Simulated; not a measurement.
This concerns the energy of the reaction as written. Reaction: C (graphite) + Si (diamond) → cell A. Negative: the products are lower in energy.

Cell A: a sheet of composition SiC built on SiC (3C, zinc blende, F-43m) (111), with 1 atoms on that crystal's sites, 2 atoms, hexagonal cell of 3.08 Å (8.2 Å²), symmetry P-6m2, 0.0 Å thick under 16 Å of vacuum, in-plane vectors held at the crystal's; planes from bottom to top: SiC, all atoms in one plane; spin state with PBE: run without spin, k-point mesh 11×11×1.
```xyz
2
Lattice="3.0750 0.0000 0.0000 -1.5375 2.6631 0.0000 0.0000 0.0000 16.0000" Properties=species:S:1:pos:R:3 pbc="T T T"
Si     0.0000     1.7754     8.0000
C      1.5375     0.8877     8.0000
```

Reference: C (graphite, P6₃/mmc), 4 atoms in the cell, k-point mesh 18×18×6 on the run's own vectors. Conventional cell: a = 2.465 Å, b = 2.465 Å, c = 6.741 Å, α = 90.00°, β = 90.00°, γ = 120.00°.

Reference: Si (diamond, Fd-3m), 2 atoms in the cell, k-point mesh 10×10×10 on the run's own vectors. Conventional cell: a = b = c = 5.4210 Å, α = β = γ = 90.00°.

Plane-wave PAW calculations with the program, its PAW set soft_1, cutoff 420 eV, 500 eV for r2SCAN. The structures are at rest with PBE+D3(BJ), within the held lattices; other levels are single points on them. HSE06 runs on coarser k-point meshes, mended by the PBE difference between the two meshes. Some cells are metallic or hold partly filled levels, where a hybrid on a coarse mesh is less sure. Neutral cells; Fermi-Dirac smearing of at most 0.05 eV in the solids, energies taken to zero width. The lattices are those relaxed with PBE+D3(BJ) or held as stated, so at other levels the solids can be strained, which adds to the spread. A dispersion term (D3(BJ), or D4 for r2SCAN) was computed beside these levels and is taken off wherever the name lacks it. No zero-point or thermal terms. Cell A has symmetry P-6m2 and got no random move, so less symmetric positions, which may lie lower, weren't tried.

**Question.** What is the computed value (PBE+D3(BJ))?

**Answer.** 0.81 eV, for C (graphite) + Si (diamond) → cell A.

**Question.** How does the value move with the functional?

**Answer.** 
```
Functional  value (eV)  less PBE+D3(BJ)
----------  ----------  ---------------
PBE               0.59            -0.22
r2SCAN            0.52            -0.29
r2SCAN+D4         0.62            -0.19
HSE06             0.57            -0.24
```

The levels span 0.29 eV, from r2SCAN (0.52) to PBE+D3(BJ) (0.81).
